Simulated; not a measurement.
Start of a relaxation of MoTe2 on WTe2 (WTe2 trigonal-prismatic (1H), a metastable form; MoTe2 trigonal-prismatic (1H); layers strained to one cell):

```yaml
crystal:
  lattice:
    - [3.51016, 0.00000, 0.00000]
    - [-1.75508, 3.03989, 0.00000]
    - [0.00000, 0.00000, 28.34000]
  atoms:
    - { symbol: Te, position: [0.66667, 0.33333, 0.31757] }
    - { symbol: W, position: [0.33333, 0.66667, 0.38144] }
    - { symbol: Te, position: [0.66667, 0.33333, 0.44531] }
    - { symbol: Te, position: [0.00000, 0.00000, 0.55469] }
    - { symbol: Mo, position: [0.33333, 0.66667, 0.61856] }
    - { symbol: Te, position: [0.00000, 0.00000, 0.68243] }
```

Level of theory: PBE (plane waves to 420 eV, PAW). No spin–orbit coupling; the runs are not spin-polarised. Its k-point mesh 9×9×1, Fermi–Dirac width 0.01 eV. A dipole correction is on.

Without a dispersion term the force test is met over a range of spacings. Held fixed: the whole cell; free forces relaxed under 0.012 eV/Å.

Question: What does it relax into, and how much energy is released?

Answer: The energy falls by 0.184 eV, and the end has space group P3m1, which the start had and the run cannot lower; the largest move of an atom within the cell is 0.876 Å (Te1).

```yaml
crystal:
  lattice:
    - [3.51016, 0.00000, 0.00000]
    - [-1.75508, 3.03989, 0.00000]
    - [0.00000, 0.00000, 28.34000]
  atoms:
    - { symbol: Te, position: [0.66667, 0.33333, 0.28667] }
    - { symbol: W, position: [0.33333, 0.66667, 0.35134] }
    - { symbol: Te, position: [0.66667, 0.33333, 0.41602] }
    - { symbol: Te, position: [0.00000, 0.00000, 0.58426] }
    - { symbol: Mo, position: [0.33333, 0.66667, 0.64866] }
    - { symbol: Te, position: [0.00000, 0.00000, 0.71305] }
```
